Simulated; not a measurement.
CF2 on the (100) surface of silicon (p(2x2) alternately buckled dimers; a constructed slab, bottom: dihydride, held), one in a cell of 60 Å², energies for each. Energies are against CF4(g) − F2(g), without zero-point or thermal terms; each row is named by its start (#2, #3: further inequivalent places of a kind). No converged result for: 1 more start.

Method: PBE (plane waves to 420 eV, PAW).

Slab: 43 atoms, 10.6 Å thick at the start with caps and adatoms under the adsorbate (thin: gaps and levels are the slab's own); k 3x3x1, smearing 0.01 eV, dipole-corrected; 20 atoms held, the rest relaxed; each run with such symmetry as its start has; no spin, no spin-orbit, no U, no dispersion correction.

A negative adsorption energy means that the adsorbate is more stable on the surface than in its reference. Starts that drift may end in the same place. Heights count from the host atoms within 0.3 Å of the top one.

```tsv
starting site	E_ads (eV)	height (Å)	nearest host atom (Å)	bonded to	change of the vacuum step (eV)	lateral drift (Å)
top Si (the adsorbate rearranged the host)	5.88	1.18	Si 1.86	Si	-0.19	0.6
top Si #2	5.88	1.19	Si 1.86	Si	-0.20	1.0
over Si at depth 1.5 Å	5.70	1.16	Si 2.10	2 Si	0.35	0.3
hollow Si-Si-Si-Si over Si at depth 3.0 Å	5.70	1.16	Si 2.10	2 Si	0.36	1.3
hollow Si-Si-Si over Si at depth 2.7 Å	(withheld)	1.04	Si 1.97	2 Si	0.41	4.0
bridge Si-Si (span 3.9 Å)	5.70	1.16	Si 2.10	2 Si	0.35	0.4
```

Complete the blanks.


- hollow Si-Si-Si over Si at depth 2.7 Å, E_ads (eV): 5.24
